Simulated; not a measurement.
Base system: a 16-atom supercell of BeTe in the zinc blende structure (space group F-43m, No. 216; a = 5.6637 Å) at its relaxed geometry.

The values are results of DFT with PBE, PAW potentials and a 420 eV plane-wave cutoff, no spin-orbit coupling, not measurements.

Base values:

* **Pressure**: 0.0 GPa
* **Mean distance from the defect site to its nearest host atoms**: 2.45 Å

Modification: one Be atom is replaced by Sr, atoms relaxed at fixed cell, starting from a slightly rattled geometry.

Tabulated Pauling electronegativity and covalent radius: Be 1.57, 0.96 Å; Sr 0.95, 1.95 Å.

What does the calculation give for the pressure after the change?

The pressure goes from zero to 8.6 GPa.

How does this affect the mean distance from the defect site to its nearest host atoms?

The mean distance from the defect site to its nearest host atoms increases by 0.34 Å, from 2.45 Å to 2.79 Å.

The cell is small, so the values are those of an ordered compound at a high defect concentration; dilute-limit values will differ. The defect cell was run with spin polarisation and ends with 0.0 μB, as expected when one closed-shell divalent ion replaces another.
